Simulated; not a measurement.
Starting structure for F on the unreconstructed (110) surface of CoAl (top plane Al + Co), one in a 1x1 cell, started at the site 'hollow Al-Al-Co'.

```
CELL_PARAMETERS angstrom
      2.85195     0.00000     0.00000
      0.00000     4.03327     0.00000
      0.00000     0.00000    25.50000
ATOMIC_POSITIONS crystal
  Al 0.00000 0.50000 0.37758
  Co 0.50000 0.00000 0.38433
  Al 0.00000 0.00000 0.46046
  Co 0.50000 0.50000 0.46089
  Al 0.00000 0.50000 0.53954
  Co 0.50000 0.00000 0.53911
  Al 0.00000 0.00000 0.62242
  Co 0.50000 0.50000 0.61567
  F  0.50000 0.12500 0.66242
```

The numbers are results of PBE (plane waves to 420 eV, PAW), not measurements.

Model: 9-atom slab, 6.2 Å thick at the start under the adsorbate (thin: gaps and levels are the slab's own), 10x8x1 mesh, Fermi-Dirac 0.1 eV, dipole correction, 4 atoms held, the rest relaxed; start symmetry kept, larger cells not searched; no spin, no spin-orbit, no U, no dispersion correction.

Problem. Give the relaxed structure and the energy gained.

Solution. the energy falls by 0.54 eV. Largest moves (Å, atoms counted from 1):

| atom | Δx | Δy | Δz |
|---|---|---|---|
| F9 | 0.00 | 0.27 | 0.29 |
| Co8 | 0.00 | 0.17 | -0.10 |
| Al7 | 0.00 | 0.11 | 0.08 |
| Co6 | 0.00 | 0.01 | 0.05 |
| Al5 | 0.00 | 0.01 | -0.04 |

Path of the relaxation:

```
step  E − E_final (eV)  largest force component (eV/Å)
----  ----------------  ------------------------------
1                0.536                           3.283
2                0.261                           2.257
3                0.007                           0.224
4                0.001                           0.045
5                0.000                           0.028
```
